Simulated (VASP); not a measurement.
# SiC: transverse stress against strain

SiC (zinc blende, F-43m, 10.499 Å³/atom and stress up to 0.14 GPa in the relaxed cell, cube axes along x, y and z) under a strain ε along a cube axis (axis z), the other axes held. PBE in VASP (plane waves, PAW), 600 eV, 12×12×12 Γ-centred mesh, Gaussian smearing 0.05 eV; ions are relaxed, or left where forces stay under 0.02 eV/Å, within the symmetry of each cell. Stress is positive for a compressed cell.

Here s stands for strain and y for stress xx.

```csv
strain (%),stress xx (GPa)
-3.00,?
-1.50,1.89
-1.00,1.19
-0.50,0.51
0.00,-0.14
0.50,-0.76
1.00,-1.35
1.50,-1.91
```

Task: Fit y against s with a straight line, and predict the withheld value at s = -3.00.

Result: Means: s 0, y -0.081. About the means, the sum of products is -8.8750 and the sum of squares of s is 7.0000; the slope is their ratio. Least squares gives y = -0.081 - 1.2679·s. Residuals (row less fit): 0.069, 0.003, -0.043, -0.059, -0.045, -0.001, 0.073; standard error 0.059 (degrees of freedom: 5). The slope gives the elastic constant C12 = 127 ± 2 GPa (± standard error of the fit, which holds the terms cut off). At the withheld row, y = -0.081 - 1.2679 × (-3.0) = 3.723 GPa. The calculation gives 4.20 GPa, 0.477 GPa above the prediction (7.8 % of the range of y in the table). The row lies outside the fitted rows, so this is an extrapolation. From the scatter of the fitted rows alone, a prediction at this place has a standard error of 0.092 GPa, so the miss is 5.2 times that.

A polynomial of degree 2 through the 12 other runs of the series gives 4.18 there, so most of the miss is curvature that the fit leaves out. Rows are the converged runs of the series near zero and its far end, less any whose ions stayed unrelaxed beside relaxed ones; series whose fitted rows scatter by over a few per cent of the range, as at a crossing or softening among them, aren't shown in this form. Most that stay on the fit to the last digits aren't either.
